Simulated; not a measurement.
ZnO under load (space group P6_3mc), PBEsol with spin-orbit coupling, rigid bands. Condition of this run: uniaxial stress zz = -1 GPa (compression positive) (the target of the relaxation). Band gap 0.67 eV, N_c = 1.35e18 cm⁻³ and N_v = 8.13e19 cm⁻³ at 300 K, conductivity masses along y (a = (3.22, 0.00, 0.00) Å; b = (-1.61, 2.79, 0.00) Å; c = (0.00, 0.00, 5.25) Å) of 0.152 mₑ (electrons) and 1.86 mₑ (holes). Take k_BT = 0.02585 eV.

Task: What thermal injection velocity √(2k_BT/πm) limits a ballistic channel along the direction named?

Result: 1.38e7 cm/s for electrons and 3.94e6 cm/s for holes, a ratio of √(m_h/m_e) = 3.50, for dilute carriers.

Task: Find the intrinsic carrier density and the intrinsic Fermi level.

Result: n_i = √(N_c N_v) exp(−E_g/2k_BT) = 1.05e19 × exp(−12.96) = 2.5e13 cm⁻³. The level lies (k_BT/2) ln(N_v/N_c) = 53 meV from mid-gap (positive towards the conduction band). Each 0.1 eV added to the gap lowers n_i by a factor of 6.9.

Rigid bands with the computed gap; masses take one relaxation time for all states. PBEsol puts the gap of ZnO far below the measured one, so the real n_i is many orders of magnitude lower; it also makes the electrons too light, and so their injection velocity too high.
